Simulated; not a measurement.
Consider this model of amorphous Li$_{3}$W$_{16}$O$_{48}$. The frame is taken from the quench, at a set temperature of 300 K (mean kinetic temperature of the stretch 319 K), run with the CHGNet potential and a short-range wall. O atoms were pushed apart under 1.9 Å during the dynamics, to hinder bonds among them. The volume is set by the preparation, not predicted. It is a model cell: composition and starting density were chosen by hand, and all elements were melted together. Formal charges leave 3 electrons over. The stretch lasted under a few ps.

```xyz
67
Lattice="9.6715 0.0000 0.0000 0.0000 9.6715 0.0000 0.0000 0.0000 9.6715" Properties=species:S:1:pos:R:3 pbc="T T T"
Li     8.7671     1.8990     5.2806
Li     8.1364     5.4445     5.6323
Li     9.3227     6.6728     2.7067
W      1.4699     6.1532     9.2762
W      1.8259     4.4158     2.5886
W      5.0234     4.0307     7.5042
W      5.2433     6.4719     9.4301
W      1.8276     8.1972     3.7055
W      3.4825     1.3174     1.7893
W      5.8905     9.5790     4.5688
W      7.7454     8.4372     7.6407
W      6.1063     6.8062     2.8801
W      1.2821     0.0990     8.6237
W      8.3628     2.4960     8.4102
W      6.5968     9.2802     0.9248
W      8.2395     2.9065     2.2456
W      4.7234     3.6093     3.9057
W      3.0940     1.0946     6.2833
W      1.7814     5.7120     6.3449
O      9.4774     9.2311     7.4577
O      5.7114     6.0990     7.6626
O      4.6794     0.5893     3.2801
O      8.9791     3.0201     6.8326
O      5.1487     7.9407     1.3646
O      6.7717     3.4742     3.3427
O      5.0458     0.7253     0.7116
O      3.4019     6.8253     9.2907
O      5.5699     3.9256     5.7590
O      0.0824     8.3187     3.8437
O      9.3066     1.9035     3.2013
O      7.4361     0.8521     8.0870
O      0.2727     5.3467     5.4226
O      8.3152     6.7589     7.4342
O      2.3172     9.3737     2.3620
O      2.4030     7.0767     5.2095
O      1.4103     7.0962     7.4664
O      7.4578     1.3527     1.3371
O      2.6751     1.0830     0.1169
O      1.1629     4.7748     7.9805
O      4.8663     0.1480     6.0557
O      7.1971     8.6300     5.8564
O      3.6710     2.2864     5.0049
O      1.6816     6.5429     2.7582
O      9.5857     4.4303     2.7067
O      4.5281     3.0599     2.0948
O      9.6345     6.3569     0.4993
O      8.1565     8.6472     0.1301
O      2.9034     4.4605     4.1579
O      4.9312     5.4635     3.2664
O      8.6501     3.4581     0.4723
O      1.7378     1.8532     7.1352
O      6.7694     3.5195     8.2388
O      5.1533     7.8003     4.1897
O      6.6939     6.2136     1.0353
O      6.0190     8.2762     8.8815
O      7.1122     1.1585     4.6077
O      7.6300     6.3524     3.6781
O      3.4049     4.8168     6.8183
O      1.3731     8.3066     0.0075
O      2.8198     9.3407     7.5837
O      4.5858     4.6530     9.3017
O      2.0223     2.5748     2.2716
O      2.2155     4.7163     0.7581
O      6.9959     8.7589     2.6765
O      2.2237     0.0018     5.0836
O      0.1147     1.4139     9.2207
O      4.3404     2.4084     7.5231
```

Level of theory: PBE, scalar-relativistic without spin-orbit coupling (plane waves to 420 eV, PAW). Sampling: the zone centre alone; Fermi-Dirac width 0.02 eV; collinear spin, started from a total moment of 1 μB (at the end a net moment of 1.0 μB, with unpaired spins of both signs, a broken-symmetry state; no other order was tried). One k-point is coarse where levels lie close to the Fermi energy, as here: forces can move by some tenths of an eV/Å on a denser mesh.

What static pressure (without the ions' kinetic part) does the frame have on this sampling and cutoff?

-4.25 GPa

Give the DFT forces beside those of the CHGNet potential, and the mean absolute difference of the components.


| atom | Fx | Fy | Fz | Fx CHGNet | Fy CHGNet | Fz CHGNet |
|---|---|---|---|---|---|---|
| Li1 | -0.03 | -0.19 | -0.46 | 0.04 | -0.11 | -0.34 |
| Li2 | -0.20 | 0.35 | 0.08 | -0.21 | 0.32 | 0.06 |
| Li3 | -0.10 | -0.21 | -0.19 | -0.24 | -0.18 | -0.21 |
| W4 | -0.96 | 0.01 | 0.47 | -0.36 | 0.39 | 0.42 |
| W5 | -2.12 | 0.49 | -0.40 | -1.22 | 0.93 | -0.12 |
| W6 | 0.40 | 0.17 | 1.15 | 0.57 | 1.25 | 1.29 |
| W7 | -1.41 | -0.33 | -1.17 | -0.75 | -0.19 | -0.60 |
| W8 | -1.93 | -0.28 | 0.69 | -0.43 | -0.06 | 0.81 |
| W9 | 0.62 | -0.81 | -2.13 | 0.37 | -0.83 | -1.14 |
| W10 | -0.61 | 0.42 | 0.36 | -0.10 | -0.43 | 0.00 |
| W11 | 1.06 | -1.30 | -1.05 | 0.36 | -0.27 | 0.05 |
| W12 | 0.25 | 0.08 | 0.14 | 0.48 | 0.85 | -0.52 |
| W13 | 1.81 | -1.11 | -0.05 | 1.55 | -0.43 | -0.13 |
| W14 | -2.12 | -1.30 | -0.03 | -1.45 | -1.08 | 0.00 |
| W15 | 0.30 | 2.10 | 0.23 | 0.43 | 1.69 | -0.58 |
| W16 | -1.10 | -1.23 | 0.71 | -1.56 | -0.42 | 0.95 |
| W17 | 1.24 | 0.11 | 0.18 | 1.08 | -0.32 | 0.53 |
| W18 | -0.38 | -0.66 | -0.24 | 0.91 | -0.51 | 0.25 |
| W19 | -0.67 | 0.03 | -1.65 | -0.61 | -1.20 | -1.64 |
| O20 | 0.84 | -0.41 | 0.49 | 0.70 | -0.28 | -0.13 |
| O21 | -0.07 | 0.20 | 0.97 | 0.04 | -0.01 | 0.38 |
| O22 | -0.01 | 0.60 | 0.33 | -0.20 | 0.33 | 0.02 |
| O23 | -0.32 | -0.73 | 1.19 | -0.08 | -0.27 | 0.11 |
| O24 | -0.46 | -1.05 | 0.49 | -0.74 | -1.01 | 0.57 |
| O25 | 0.56 | -0.62 | -0.98 | 1.04 | -0.21 | -0.93 |
| O26 | 0.30 | -0.19 | 0.20 | 0.26 | 0.14 | -0.02 |
| O27 | 0.39 | -0.05 | 0.53 | -0.03 | 0.22 | 0.22 |
| O28 | 0.65 | 0.62 | -1.60 | 1.04 | 0.44 | -2.18 |
| O29 | 1.52 | 0.23 | -0.23 | 0.35 | 0.23 | -0.02 |
| O30 | -0.70 | 0.54 | 0.00 | 0.06 | -0.17 | 0.41 |
| O31 | 0.78 | 2.33 | 0.15 | 0.05 | 1.48 | 0.07 |
| O32 | 1.98 | -0.31 | 0.79 | 1.03 | -0.17 | 0.09 |
| O33 | -0.92 | 2.07 | 0.56 | -0.39 | 0.60 | 0.28 |
| O34 | 0.91 | 0.55 | 0.49 | 0.45 | 0.14 | 0.14 |
| O35 | 0.37 | -0.09 | -0.54 | 0.69 | 0.44 | -0.80 |
| O36 | -0.02 | -0.12 | 1.05 | -0.17 | 0.57 | 1.31 |
| O37 | -0.07 | 0.44 | 0.48 | -0.19 | 0.30 | 0.27 |
| O38 | -0.44 | 0.25 | 1.45 | -0.65 | 0.03 | 0.17 |
| O39 | -0.15 | 0.99 | 1.57 | -0.26 | 0.17 | 1.49 |
| O40 | 0.29 | 0.33 | -0.47 | 0.06 | 0.07 | 0.47 |
| O41 | -0.24 | -0.30 | 1.89 | -0.07 | -0.31 | 1.07 |
| O42 | 1.04 | 1.37 | -1.28 | 0.64 | 1.04 | -1.64 |
| O43 | 0.85 | -0.08 | 0.25 | 0.42 | -0.17 | -0.20 |
| O44 | 1.69 | -0.43 | -0.32 | 0.40 | -0.10 | -0.15 |
| O45 | -1.27 | -1.80 | 0.58 | -0.60 | -0.59 | 0.32 |
| O46 | 1.57 | -0.90 | -0.84 | 0.45 | -0.73 | -0.27 |
| O47 | -0.87 | 0.39 | -0.58 | -0.13 | 0.13 | -0.39 |
| O48 | -0.93 | -0.34 | -1.38 | -0.80 | 0.05 | -0.32 |
| O49 | 0.50 | -0.56 | -0.14 | 0.03 | -0.45 | -0.28 |
| O50 | -0.25 | -0.06 | -0.67 | 0.11 | 0.35 | -0.60 |
| O51 | -0.48 | 0.07 | 0.02 | -1.51 | 0.45 | 0.87 |
| O52 | 0.10 | -0.35 | -0.23 | 0.16 | -0.16 | 0.06 |
| O53 | 0.70 | -0.65 | -0.51 | 0.04 | -0.59 | -0.07 |
| O54 | -0.98 | -1.24 | -0.14 | -0.31 | -0.95 | -0.10 |
| O55 | 0.68 | 0.00 | -1.68 | 0.19 | 0.14 | -1.68 |
| O56 | 0.15 | 0.22 | 0.16 | 0.93 | 1.19 | 0.02 |
| O57 | -0.76 | 0.03 | -0.30 | 0.06 | -0.38 | 0.39 |
| O58 | -0.64 | 0.57 | -0.35 | -0.49 | 0.60 | -0.40 |
| O59 | -0.42 | 1.10 | -0.74 | -0.23 | 0.51 | -0.09 |
| O60 | -0.36 | -0.09 | 0.86 | 0.06 | -0.51 | 0.81 |
| O61 | 1.20 | 0.32 | 0.72 | 0.69 | -0.04 | 0.75 |
| O62 | 0.73 | 0.49 | 0.65 | 0.05 | -0.36 | 0.36 |
| O63 | -0.58 | 1.08 | 0.94 | -0.35 | 0.63 | 0.05 |
| O64 | -0.04 | -0.01 | 0.38 | 0.16 | -0.17 | 1.08 |
| O65 | -0.01 | -0.25 | -0.98 | -0.49 | -0.48 | -1.28 |
| O66 | -0.34 | 0.51 | -0.20 | -0.39 | 0.75 | 0.35 |
| O67 | -0.53 | -0.97 | 0.30 | -0.92 | -2.27 | 0.34 |
(forces in eV/Å)
Mean absolute difference 0.417 eV/Å against an r.m.s. DFT component of 0.83 eV/Å.
